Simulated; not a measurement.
A structure of fluorite-type CoSi2 (0 0 1) on silicon (0 0 1), half a monolayer of Se at both interfaces (film strained to the substrate, faces as cut) off equilibrium:

```yaml
crystal:
  lattice:
    - [7.73575, 0.00000, 0.03257]
    - [0.00000, 3.86787, 0.03390]
    - [-2.76377, 0.28210, 31.27870]
  atoms:
    - { symbol: Si, position: [0.53108, 0.01727, 0.06752] }
    - { symbol: Si, position: [0.03342, 0.03028, 0.06341] }
    - { symbol: Si, position: [0.27582, 0.04697, 0.02188] }
    - { symbol: Si, position: [0.76181, 0.02897, 0.02293] }
    - { symbol: Si, position: [0.81493, 0.51099, 0.15274] }
    - { symbol: Si, position: [0.31009, 0.51146, 0.15281] }
    - { symbol: Si, position: [0.54828, 0.51197, 0.11039] }
    - { symbol: Si, position: [0.04733, 0.52238, 0.10728] }
    - { symbol: Si, position: [0.59210, 0.99824, 0.23991] }
    - { symbol: Si, position: [0.09224, 0.99814, 0.24018] }
    - { symbol: Si, position: [0.32594, 0.00497, 0.19634] }
    - { symbol: Si, position: [0.82861, 0.00472, 0.19632] }
    - { symbol: Si, position: [0.87198, 0.48333, 0.32739] }
    - { symbol: Si, position: [0.37246, 0.48343, 0.32749] }
    - { symbol: Si, position: [0.60712, 0.49117, 0.28369] }
    - { symbol: Si, position: [0.10726, 0.49125, 0.28382] }
    - { symbol: Si, position: [0.65301, 0.96919, 0.41483] }
    - { symbol: Si, position: [0.15211, 0.96346, 0.41460] }
    - { symbol: Si, position: [0.38777, 0.97584, 0.37100] }
    - { symbol: Si, position: [0.88710, 0.97593, 0.37084] }
    - { symbol: Si, position: [0.93293, 0.44036, 0.50139] }
    - { symbol: Si, position: [0.43175, 0.43670, 0.50007] }
    - { symbol: Si, position: [0.66914, 0.46271, 0.45798] }
    - { symbol: Si, position: [0.16639, 0.45508, 0.45766] }
    - { symbol: Co, position: [0.73434, 0.75700, 0.74518] }
    - { symbol: Co, position: [0.21167, 0.75467, 0.74639] }
    - { symbol: Co, position: [0.94843, 0.26583, 0.65637] }
    - { symbol: Co, position: [0.44059, 0.28237, 0.66370] }
    - { symbol: Co, position: [0.85310, 0.73557, 0.87507] }
    - { symbol: Co, position: [0.36651, 0.73322, 0.91759] }
    - { symbol: Co, position: [0.01347, 0.24146, 0.83651] }
    - { symbol: Co, position: [0.49549, 0.24404, 0.82228] }
    - { symbol: Si, position: [0.45533, 0.76901, 0.70486] }
    - { symbol: Si, position: [0.96134, 0.76144, 0.70468] }
    - { symbol: Si, position: [0.71730, 0.26375, 0.70389] }
    - { symbol: Si, position: [0.20540, 0.26000, 0.70586] }
    - { symbol: Si, position: [0.67769, 0.27740, 0.62190] }
    - { symbol: Si, position: [0.19216, 0.29083, 0.62258] }
    - { symbol: Si, position: [0.48428, 0.78065, 0.62356] }
    - { symbol: Si, position: [0.92644, 0.77087, 0.62265] }
    - { symbol: Si, position: [0.54889, 0.73769, 0.86643] }
    - { symbol: Si, position: [0.12381, 0.73606, 0.87711] }
    - { symbol: Si, position: [0.74400, 0.23661, 0.86839] }
    - { symbol: Si, position: [0.30769, 0.23628, 0.87358] }
    - { symbol: Si, position: [0.74691, 0.24998, 0.78731] }
    - { symbol: Si, position: [0.22890, 0.24964, 0.78818] }
    - { symbol: Si, position: [0.48466, 0.74928, 0.78422] }
    - { symbol: Si, position: [0.98413, 0.74899, 0.79396] }
    - { symbol: Se, position: [0.22606, 0.82611, 0.56678] }
    - { symbol: Se, position: [0.44489, 0.22648, 0.95848] }
```

Method: PBE (plane waves to 420 eV, PAW). Spin–orbit coupling is left out; the runs are not spin-polarised. Its k-point mesh 4×7×1, Fermi–Dirac width 0.05 eV.

### Question
What forces act on the atoms (eV/Å, in the order given), and what is the pressure?

### Answer
```json
[
 {"atom": "Si1", "Fx": "0.295", "Fy": "-0.039", "Fz": "-0.047"},
 {"atom": "Si2", "Fx": "-0.435", "Fy": "0.200", "Fz": "-0.278"},
 {"atom": "Si3", "Fx": "0.724", "Fy": "-0.054", "Fz": "-0.102"},
 {"atom": "Si4", "Fx": "-0.169", "Fy": "-0.060", "Fz": "-0.331"},
 {"atom": "Si5", "Fx": "-0.047", "Fy": "0.045", "Fz": "-0.091"},
 {"atom": "Si6", "Fx": "0.023", "Fy": "-0.015", "Fz": "-0.048"},
 {"atom": "Si7", "Fx": "-0.187", "Fy": "0.042", "Fz": "0.148"},
 {"atom": "Si8", "Fx": "0.351", "Fy": "-0.005", "Fz": "0.142"},
 {"atom": "Si9", "Fx": "-0.037", "Fy": "-0.004", "Fz": "-0.061"},
 {"atom": "Si10", "Fx": "0.022", "Fy": "-0.030", "Fz": "0.054"},
 {"atom": "Si11", "Fx": "-0.012", "Fy": "0.005", "Fz": "0.038"},
 {"atom": "Si12", "Fx": "0.060", "Fy": "-0.007", "Fz": "0.031"},
 {"atom": "Si13", "Fx": "-0.020", "Fy": "-0.027", "Fz": "-0.036"},
 {"atom": "Si14", "Fx": "-0.005", "Fy": "-0.033", "Fz": "-0.053"},
 {"atom": "Si15", "Fx": "0.034", "Fy": "0.005", "Fz": "-0.023"},
 {"atom": "Si16", "Fx": "-0.002", "Fy": "0.014", "Fz": "0.018"},
 {"atom": "Si17", "Fx": "-0.078", "Fy": "-0.025", "Fz": "-0.204"},
 {"atom": "Si18", "Fx": "0.009", "Fy": "-0.051", "Fz": "-0.224"},
 {"atom": "Si19", "Fx": "-0.015", "Fy": "0.037", "Fz": "0.077"},
 {"atom": "Si20", "Fx": "0.048", "Fy": "0.019", "Fz": "0.069"},
 {"atom": "Si21", "Fx": "0.053", "Fy": "-0.040", "Fz": "0.412"},
 {"atom": "Si22", "Fx": "-0.275", "Fy": "-0.068", "Fz": "0.473"},
 {"atom": "Si23", "Fx": "0.109", "Fy": "0.090", "Fz": "0.079"},
 {"atom": "Si24", "Fx": "-0.050", "Fy": "0.102", "Fz": "-0.003"},
 {"atom": "Co25", "Fx": "-0.277", "Fy": "0.023", "Fz": "0.171"},
 {"atom": "Co26", "Fx": "0.126", "Fy": "0.013", "Fz": "0.024"},
 {"atom": "Co27", "Fx": "0.091", "Fy": "0.064", "Fz": "0.675"},
 {"atom": "Co28", "Fx": "0.428", "Fy": "-0.158", "Fz": "0.143"},
 {"atom": "Co29", "Fx": "-0.355", "Fy": "0.000", "Fz": "0.454"},
 {"atom": "Co30", "Fx": "-0.374", "Fy": "0.000", "Fz": "-0.264"},
 {"atom": "Co31", "Fx": "0.198", "Fy": "0.027", "Fz": "0.519"},
 {"atom": "Co32", "Fx": "0.542", "Fy": "-0.013", "Fz": "0.880"},
 {"atom": "Si33", "Fx": "0.051", "Fy": "0.129", "Fz": "0.219"},
 {"atom": "Si34", "Fx": "-0.101", "Fy": "-0.003", "Fz": "-0.564"},
 {"atom": "Si35", "Fx": "-0.099", "Fy": "-0.011", "Fz": "-0.017"},
 {"atom": "Si36", "Fx": "-0.037", "Fy": "0.000", "Fz": "-0.159"},
 {"atom": "Si37", "Fx": "-0.014", "Fy": "0.052", "Fz": "-0.390"},
 {"atom": "Si38", "Fx": "0.114", "Fy": "-0.026", "Fz": "-0.376"},
 {"atom": "Si39", "Fx": "-0.803", "Fy": "0.164", "Fz": "-0.680"},
 {"atom": "Si40", "Fx": "-0.025", "Fy": "0.016", "Fz": "-0.758"},
 {"atom": "Si41", "Fx": "-0.172", "Fy": "-0.025", "Fz": "-0.386"},
 {"atom": "Si42", "Fx": "-0.274", "Fy": "-0.041", "Fz": "0.105"},
 {"atom": "Si43", "Fx": "0.129", "Fy": "0.016", "Fz": "-0.392"},
 {"atom": "Si44", "Fx": "0.387", "Fy": "0.057", "Fz": "0.027"},
 {"atom": "Si45", "Fx": "0.195", "Fy": "0.018", "Fz": "-0.142"},
 {"atom": "Si46", "Fx": "-0.287", "Fy": "-0.021", "Fz": "0.005"},
 {"atom": "Si47", "Fx": "0.026", "Fy": "0.017", "Fz": "0.049"},
 {"atom": "Si48", "Fx": "0.016", "Fy": "-0.023", "Fz": "-0.181"},
 {"atom": "Se49", "Fx": "0.536", "Fy": "-0.244", "Fz": "0.469"},
 {"atom": "Se50", "Fx": "-0.417", "Fy": "-0.136", "Fz": "0.527"}
]
```

Pressure: -0.33 GPa.
